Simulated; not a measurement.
A stack in vacuum: Zr-slab (√3×√3) on WSe2 (√3×√3), started at parallel, shifted by (2/3,1/3) (WSe2 trigonal-prismatic (1H); layers strained to one cell); the local minimum reached from a spacing of 2.9 Å, and another start can end elsewhere.

The numbers are results of PBE+D3(BJ) (plane waves to 420 eV, PAW), not measurements. Spin–orbit coupling is left out; with elements this heavy it can move edges by tenths of an eV. Its k-point mesh 9×9×1, Fermi–Dirac width 0.05 eV. A dipole correction is on.

Task: Predict its spacing, binding and band alignment.

Result: 
- gap between facing atomic planes: 2.27 Å
- step of the vacuum level across the stack (top less bottom): +0.02 eV
- in-plane strain of Zr-slab against the same thin slab relaxed alone: +4.3 %
- interaction energy of the frozen layers: -104.6 meV/Å²
- interaction energy without the D3 term at this geometry: -42.3 meV/Å²
- work functions of the lower and upper faces: 4.11 and 4.12 eV
- estimate of the barrier from a rigid shift of the sheet's edges: withheld, since binding this strong or this close can mix the sheet's bands with the metal's
- work function of the free Zr-slab face: 4.13 eV
- electron barrier by the Schottky–Mott rule, from the layers frozen as in the stack: 0.59 eV
